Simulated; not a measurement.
HfSi2 in the fluorite structure (space group Fm-3m, No. 225; a hypothetical phase, not in the database extracts checked)

```cif
data_Hf4Si8
_chemical_formula_sum 'Hf4 Si8'
_space_group_name_H-M_alt 'Fm-3m'
_space_group_IT_number 225
_space_group_name_Hall '-F 4 2 3'
_cell_length_a 6.18296
_cell_length_b 6.18296
_cell_length_c 6.18296
_cell_angle_alpha 90.000
_cell_angle_beta 90.000
_cell_angle_gamma 90.000
loop_
_atom_site_label
_atom_site_type_symbol
_atom_site_symmetry_multiplicity
_atom_site_Wyckoff_symbol
_atom_site_fract_x
_atom_site_fract_y
_atom_site_fract_z
_atom_site_occupancy
Hf1 Hf 4 a 0.00000 0.00000 0.00000 1
Si1 Si 8 c 0.25000 0.25000 0.25000 1
```
(The calculation used a cell of 3 atoms; values per cell refer to that cell.)

Calculations: PBEsol (PAW; 420 eV plane waves; no SOC). k-mesh 13×13×13 (Γ-centred); smearing 0.05 eV (Fermi–Dirac).

```json
{
  "volume_per_atom": "19.70 Å³",
  "density": "6.59 g/cm³",
  "band_gap": "zero",
  "total_energy": "-5613.464 eV/atom (σ→0; compares only within this code and set-up)"
}
```

No phonon test of stability was made. The final runs are not spin-polarised.
